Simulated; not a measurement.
Take SnO$_{2}$ in the rutile structure (space group P4_2/mnm, No. 136; a = 4.828 Å, c = 3.238 Å) as the base. Axes: x, y, z lie along a, b, c of the conventional cell.

(Cell as relaxed with PBE.)

Levels (PAW): PBE (420 eV, without spin-orbit coupling); r2SCAN (500 eV, without spin-orbit coupling).

Each level relaxes its own structure.

```tsv
base	PBE	r2SCAN
volume per atom	12.58 Å³	12.09 Å³
lattice parameter a	4.828 Å	4.760 Å
```

The change: uniaxial strain ε_yy = −0.26 %, all other strain components held at zero; the atoms relax in the strained cell.

```json
[
 {"quantity": "shortest interatomic distance", "PBE": "2.088 Å", "r2SCAN": "?"},
 {"quantity": "pressure (mean of the normal stresses, compression positive)", "PBE": "0.42 GPa", "r2SCAN": "?"},
 {"quantity": "energy relative to the base (free energy F)", "PBE": "+0.1 meV/atom", "r2SCAN": "?"}
]
```

Task: Given the PBE results, estimate those of r2SCAN.

Result: 
- shortest interatomic distance, r2SCAN: 2.056 Å
- pressure (mean of the normal stresses, compression positive), r2SCAN: 0.51 GPa
- energy relative to the base (free energy F), r2SCAN: +0.1 meV/atom

PBE's shortest interatomic distance lies 0.032 Å above r2SCAN's (1.6 %); PBE's pressure lies 0.09 GPa below r2SCAN's; the two agree on the energy relative to the base. Neither level is exact; r2SCAN is the comparison here, not a measurement.

Whether these cells are dynamically stable was not tested.
